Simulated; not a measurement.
**How the smallest direct gap on the k points sampled of BaTiNOF (model structure, Pmmm, No. 47, 5 atoms in the cell) moves with the method**

No measured value is used here.

```csv
level (code),value (eV)
LDA,…
PBEsol+SOC,0.10
r²SCAN+SOC,0.39
dielectric-dependent PBEsol hybrid,…
HSE06+SOC,1.19
PBE0,1.85
```

**Question.** Some entries are withheld; supply them.

**Answer.** 
- LDA, value (eV): 0.04
- dielectric-dependent PBEsol hybrid, value (eV): 0.71

Computed values are for a static lattice. Levels without +SOC have no spin–orbit coupling; where heavier elements are present it shifts gaps, mostly down, and can invert bands.  The dielectric-dependent PBEsol hybrid took an exact-exchange fraction of 0.087 (1/ε∞ as computed). Values are at the PBEsol cell. Cutoffs and k meshes differ between the levels. The program's density-functional and Hartree–Fock values are scalar-relativistic unless marked +SOC, with PAW data made under PBE.

A model structure was made by putting elements into a prototype or built by hand; it is no filed structure, need not be a known phase, and can be a saddle point held by its symmetry.
